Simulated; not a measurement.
Start from Mg₂Sn (space group Fm-3m, No. 225; a = 6.7460 Å).

The change: hydrostatic tension (pressure −1 GPa).

Levels (PAW): PBEsol (420 eV, without spin-orbit coupling); r2SCAN (500 eV, no spin-orbit coupling).

The geometry is relaxed with PBEsol.

| Property | Value |
|---|---|
| PBEsol band gap | zero |
| PBEsol gap character | absent |

Predict the band gap, hole mass, electron mass and gap character from r2SCAN.

The band gap becomes 0.17 eV (PBEsol: zero); the hole mass (degenerate bands, along [100]) is 0.12, 0.25, 0.25 mₑ (at Γ); the electron mass is 1.1 mₑ along k, 0.14 mₑ across (at X); the gap character goes from absent to indirect, Γ → X.

Single points use the geometry relaxed with PBEsol. Their cutoffs differ, which shifts pressures a little. Load acts through the strain it causes; cell and atoms are relaxed under it. Effective masses come from finite differences of ±0.01 Å⁻¹. Along k means along the line from Γ to the band edge. No phonon test of stability was made.
